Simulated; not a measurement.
Take PbS (space group Cmcm, No. 63; a cell from a computed database, its experimental status unchecked) as the base.

```xyz
4
Lattice="2.0646 -5.8678 0.0000 2.0646 5.8678 0.0000 0.0000 0.0000 4.2605" Properties=species:S:1:pos:R:3 pbc="T T T"
Pb     2.0646    -4.3700     3.1954
Pb     2.0646     4.3700     1.0651
S      2.0646    -1.6868     3.1954
S      2.0646     1.6868     1.0651
```

Calculations: r2SCAN+rVV10, PAW, 500 eV (no spin-orbit coupling), earlier PAW set.

Before the change:

| Item | Value |
|---|---|
| Band gap | 1.34 eV |
| Smallest direct gap | 1.49 eV |
| Pressure | 0.00 GPa |
| Gap character | indirect, k = (0.444, -0.444, 3/8) in the run's primitive reciprocal basis → near Y |

It is then changed as follows: every lattice vector is stretched by 3.71 %; the atoms relax in the strained cell.

Task: What does the calculation give for the band gap after the change?

Result: The band gap rises by 0.315 eV, from 1.34 eV to 1.66 eV.

Task: What does the calculation give for the smallest direct gap after the change?

Result: The smallest direct gap goes up by 0.174 eV to 1.67 eV.

Task: How does this affect the pressure?

Result: The pressure (mean of the normal stresses, compression positive) goes from zero to -3.52 GPa.

Task: Predict the new gap character.

Result: The gap character changes from indirect, k = (0.444, -0.444, 3/8) in the run's primitive reciprocal basis → near Y to indirect, T–Y (22 % along) → Σ₀–Γ (30 % along).

Spin-orbit coupling, missing from the scalar runs, can matter with Pb. Whether these cells are dynamically stable was not tested. This is not the structure that PbS has at room temperature and ambient pressure.
